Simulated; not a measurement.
The parent structure is Cs₂AgBiBr₆ (space group Fm-3m, No. 225; a = 11.479 Å). Axes: x, y, z lie along the cube axes.

All numbers come from PBE (PAW, no spin-orbit coupling).

Before the change:

Smallest direct gap: 2.30 eV
Shortest interatomic distance: 5.394 bohr
Hole mass: 0.21 mₑ along k, 0.82 mₑ across (at X)

Perturbation: a pure shear with ε_xy = ε_yx = 0.0080; the atoms relax in the strained cell.

Task: Predict the new smallest direct gap.

Result: The smallest direct gap drops by 0.016 eV, from 2.30 eV to 2.29 eV.

Task: Predict the new stress.

Result: The stress (xx, yy, zz, yz, xz, xy; compression positive) is (-0.01, -0.01, -0.01, 0.00, 0.00, -0.11) GPa.

Task: How does this affect the shortest interatomic distance?

Result: The shortest interatomic distance is still 5.394 bohr.

Task: Predict the new hole mass.

Result: The hole mass remains 0.21 mₑ along k, 0.82 mₑ across (at X).

Spin-orbit coupling, missing from the scalar runs, can matter with Bi. Masses are band curvatures over ±0.01 Å⁻¹ around the edge. Along k means along the line from Γ to the band edge. No phonon test of stability was made.
